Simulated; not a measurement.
Reference: Si (Fmmm), PBEsol, rigid bands (plane waves, PAW, scalar-relativistic); axes and stresses refer to this cell.

```xyz
4
Lattice="0.0000 2.6751 4.5869 2.4395 0.0000 4.5869 2.4395 2.6751 0.0000" Properties=species:S:1:pos:R:3 pbc="T T T"
Si     2.4395     3.9049     4.5869
Si     2.4395     1.4453     4.5869
Si     2.4395     2.6751     7.0987
Si     2.4395     2.6751     2.0751
```

* **Drude plasma energy**: 9.8 eV
* **root-mean-square Fermi velocity**: 12.4 ×10⁵ m/s
* **density of states at the Fermi level per atom**: 0.35 states/eV

**Question.** Change: functional r2SCAN on the same cell. What happens to Drude plasma energy, root-mean-square Fermi velocity, density of states at the Fermi level per atom?

**Answer.** Drude plasma energy moves little, to 9.8 eV; root-mean-square Fermi velocity goes to 12.9 ×10⁵ m/s, a move of 4 % that is no larger than the two runs' mesh errors together; density of states at the Fermi level per atom goes to 0.33 states/eV, a move of 6 % that is no larger than the two runs' mesh errors together.

Metals at this level; values at 300 K, both spins, means over directions. As a rough test of the mesh, the Fermi surface's area from every second k point differs by up to 10 %. Spin-orbit coupling is left out unless a row names it. 

Si (Fmmm) is not the form stable at room temperature and pressure; it is a metastable, high-pressure, high- or low-temperature or hypothetical form.
